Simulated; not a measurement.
Consider the following.

End structure of the (113) surface of silicon, 1 pair of surface atoms bonded, Ge on all atoms bonded under the surface atoms, Cl on every dangling bond (bottom of the slab: built like the top, H on every dangling bond, free):

```yaml
crystal:
  lattice:
    - [7.73575, 0.00000, 0.00000]
    - [1.93394, 6.41414, 0.00000]
    - [0.00000, 0.00000, 33.00000]
  atoms:
    - { symbol: Si, position: [0.08922, 0.01022, 0.28911] }
    - { symbol: Si, position: [0.40349, 0.00512, 0.28855] }
    - { symbol: Si, position: [0.40148, 0.35625, 0.29782] }
    - { symbol: Si, position: [0.91900, 0.36304, 0.29826] }
    - { symbol: Si, position: [0.13517, 0.46782, 0.33645] }
    - { symbol: Si, position: [0.63761, 0.44366, 0.33297] }
    - { symbol: Si, position: [0.53919, 0.81028, 0.34617] }
    - { symbol: Si, position: [0.05032, 0.82756, 0.34827] }
    - { symbol: Si, position: [0.27630, 0.90728, 0.38720] }
    - { symbol: Si, position: [0.76875, 0.91110, 0.38247] }
    - { symbol: Si, position: [0.68048, 0.27260, 0.39647] }
    - { symbol: Si, position: [0.18308, 0.27386, 0.39776] }
    - { symbol: Si, position: [0.41048, 0.36444, 0.43488] }
    - { symbol: Si, position: [0.90776, 0.36321, 0.43442] }
    - { symbol: Si, position: [0.81721, 0.72902, 0.44588] }
    - { symbol: Si, position: [0.31898, 0.72565, 0.44859] }
    - { symbol: Si, position: [0.54545, 0.81818, 0.48466] }
    - { symbol: Si, position: [0.04545, 0.81818, 0.48466] }
    - { symbol: Si, position: [0.95455, 0.18182, 0.49715] }
    - { symbol: Si, position: [0.45455, 0.18182, 0.49715] }
    - { symbol: Si, position: [0.68241, 0.27230, 0.53581] }
    - { symbol: Si, position: [0.18124, 0.27355, 0.53372] }
    - { symbol: Si, position: [0.08975, 0.63477, 0.54668] }
    - { symbol: Si, position: [0.59209, 0.63739, 0.54713] }
    - { symbol: Si, position: [0.81893, 0.73059, 0.58424] }
    - { symbol: Si, position: [0.31613, 0.72869, 0.58321] }
    - { symbol: Si, position: [0.22357, 0.09009, 0.59525] }
    - { symbol: Si, position: [0.73200, 0.08819, 0.59877] }
    - { symbol: Ge, position: [0.95878, 0.18796, 0.63802] }
    - { symbol: Ge, position: [0.45356, 0.16501, 0.63578] }
    - { symbol: Ge, position: [0.36378, 0.53857, 0.64643] }
    - { symbol: Ge, position: [0.85827, 0.56928, 0.64995] }
    - { symbol: Si, position: [0.09606, 0.65344, 0.68624] }
    - { symbol: Si, position: [0.57845, 0.64648, 0.68633] }
    - { symbol: Si, position: [0.40926, 0.99109, 0.69747] }
    - { symbol: Si, position: [0.09569, 0.99723, 0.69790] }
    - { symbol: H, position: [0.04222, 0.91611, 0.25083] }
    - { symbol: H, position: [0.49106, 0.91452, 0.24941] }
    - { symbol: H, position: [0.37175, 0.46905, 0.25782] }
    - { symbol: H, position: [0.89205, 0.47667, 0.25836] }
    - { symbol: Cl, position: [0.12464, 0.51251, 0.74269] }
    - { symbol: Cl, position: [0.62281, 0.50918, 0.74294] }
    - { symbol: Cl, position: [0.48711, 0.07614, 0.75311] }
    - { symbol: Cl, position: [0.98372, 0.07636, 0.75456] }
```

Set-up: 44 atoms, 16.9 Å thick at the start with caps and adatoms; mesh 4x5x1; 0.025 eV smearing; dipole correction on; 4 atoms held, the rest relaxed; no symmetry held; no spin, no spin-orbit, no U. In PBE it is, or lies within 0.01 eV a 1x1 cell of, the lowest of the 2 structures of its composition computed so far; subsurface sites and larger cells were not tried.

Problem. What highest filled level below the top vacuum level does PBE give?

Solution. 5.79 eV

Problem. What is the computed gap of the slab on its k-mesh (PBE)?

Solution. 0.99 eV
